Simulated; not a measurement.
**GaSe (P-6m2, No. 187)**

Method: PBE0 (PAW).

Settings: plane-wave cutoff 500 eV, 6×6×2 k mesh (along the axes of the cell as run), gaussian smearing 0.02 eV, scalar-relativistic PAW data made under PBE.

Cell (relaxed with r²SCAN):

GaSe is modelled in the hexagonal space group P-6m2 (No. 187), Pearson symbol hP8. Conventional cell: a = 3.7727 Å, b = 3.7727 Å, c = 16.6628 Å, α = 90.00°, β = 90.00°, γ = 120.00°. Ga1 on 2g sees 3 Se at 2.464 Å (trigonal pyramidal). Ga2 on 2i has 3 Se at 2.464 Å (trigonal pyramidal). Se1 on 2i is coordinated by 3 Ga at 2.464 Å (trigonal pyramidal). Se2 on 2h sees 3 Ga at 2.464 Å (trigonal pyramidal). (Neighbours: up to the widest gap in distance over summed covalent radii, below 1.35, at either atom; cation-cation and far metal-metal contacts left out.)

| Property | Result |
|---|---|
| band gap | 2.61 eV (on the SCF k mesh) |

Note: the cell comes from a level without a dispersion term, which matters for the spacing of layers, chains or molecules; cell and atoms aren't relaxed at this level (largest force component 0.10 eV/Å, pressure 0.3 GPa); the cell has widely spaced layers and the level no dispersion term, so their spacing and the moduli can rest on weak binding.

Spin–orbit coupling is not included.

The computed numbers hold no vibrational or temperature effects.

It cost roughly 18 core-minutes of CPU time.
